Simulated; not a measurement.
# Pressure series in TiPbO3

Start from TiPbO$_{3}$ in the cubic perovskite structure (space group Pm-3m, No. 221; a = 3.966 Å).

Cell and atoms are relaxed at each pressure.

Level of theory: DFT with PBE, PAW potentials and a 420 eV plane-wave cutoff, no SOC.

Candidates:
(a) P = −2 GPa
(b) P = 75 GPa
(c) P = 3 GPa
(d) P = 50 GPa

Before the change:

| Quantity | Value |
|---|---|
| Band gap | 1.66 eV |

Order them by band gap, highest first.

(a) P = −2 GPa (1.67 eV), (c) P = 3 GPa (1.64 eV), (d) P = 50 GPa (1.27 eV), (b) P = 75 GPa (1.06 eV)

With Pb present, leaving out spin-orbit coupling can shift gaps and masses markedly. Relaxations keep the symmetry of their start, so a distortion to a lower symmetry or another phase is not found. The cell may lie outside the range where this phase exists. Run without spin polarisation: TiPbO3.
